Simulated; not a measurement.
A structure of Ti2(Al,Ga)C alloy cell AlGaTi4C2 (211 MAX phase start) off equilibrium:

```xyz
16
Lattice="3.0732 0.0000 0.0000 0.0000 5.3229 0.0000 0.0000 0.0000 13.5606" Properties=species:S:1:pos:R:3 pbc="T T T"
Ti     3.0732     1.7743     1.1654
Ti     1.5366     4.4357     1.1654
Ti     1.5366     0.8871    12.4377
Ti     0.0000     3.5486    12.4377
Ti     1.5366     0.8871     7.9033
Ti     0.0000     3.5486     7.9033
Ti     3.0732     1.7743     5.6149
Ti     1.5366     4.4357     5.6149
Al     3.0732     1.7743    10.1705
Al     1.5366     4.4357    10.1705
Ga     1.5366     0.8871     3.3902
Ga     0.0000     3.5486     3.3902
C      0.0000     0.0000     0.0214
C      1.5366     2.6614     0.0214
C      0.0000     0.0000     6.7590
C      1.5366     2.6614     6.7590
```

Calculation: PBE (plane waves to 420 eV, PAW). Scalar-relativistic, without spin–orbit coupling; the runs are not spin-polarised. Its k-point mesh 10×6×3, Fermi–Dirac width 0.05 eV.

Task: What forces act on the atoms (eV/Å, in the order given), and what is the pressure?

Result: 
| atom | Fx | Fy | Fz |
|---|---|---|---|
| Ti1 | 0.000 | 0.003 | -0.036 |
| Ti2 | 0.000 | 0.003 | -0.036 |
| Ti3 | 0.000 | -0.004 | 0.041 |
| Ti4 | 0.000 | -0.004 | 0.041 |
| Ti5 | 0.000 | -0.004 | -0.041 |
| Ti6 | 0.000 | -0.004 | -0.041 |
| Ti7 | 0.000 | 0.003 | 0.036 |
| Ti8 | 0.000 | 0.003 | 0.036 |
| Al9 | 0.000 | 0.002 | 0.000 |
| Al10 | 0.000 | 0.002 | 0.000 |
| Ga11 | 0.000 | -0.001 | 0.000 |
| Ga12 | 0.000 | -0.001 | 0.000 |
| C13 | 0.000 | 0.000 | 0.084 |
| C14 | 0.000 | 0.000 | 0.084 |
| C15 | 0.000 | 0.000 | -0.084 |
| C16 | 0.000 | 0.000 | -0.084 |

Pressure: 0.11 GPa.
